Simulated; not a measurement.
Base system: C in the diamond structure (space group Fd-3m, No. 227; a = 3.572 Å). Axes: x, y, z lie along the cube axes.

Method: PBE (PAW; 420 eV plane waves; spin-orbit coupling left out).

Strains are applied to the cell and any free atomic positions relax; under biaxial strain the out-of-plane vector relaxes too.

One change was made to it. Results:

The smallest direct gap decreases by 0.76 eV, from 5.58 eV to 4.82 eV; the pressure (mean of the normal stresses, compression positive) goes from zero to -20.46 GPa.

Q: Which of these changes matches the shifts?
(A) biaxial strain +1.00 %, plane normal [001], relaxed out of plane
(B) biaxial strain +3.00 %, plane normal [001], relaxed out of plane
(C) biaxial strain +0.50 %, plane normal [001], relaxed out of plane
(D) biaxial strain −3.00 %, plane normal [001], relaxed out of plane
(E) biaxial strain −1.50 %, plane normal [001], relaxed out of plane

A: B, biaxial strain +3.00 %, plane normal [001], relaxed out of plane. For comparison, the smallest direct gap in the other runs: biaxial strain −1.50 %, plane normal [001], relaxed out of plane gives 5.48 eV; biaxial strain +0.50 %, plane normal [001], relaxed out of plane gives 5.45 eV; biaxial strain +1.00 %, plane normal [001], relaxed out of plane gives 5.31 eV; biaxial strain −3.00 %, plane normal [001], relaxed out of plane gives 5.38 eV.

No phonon test of stability was made.
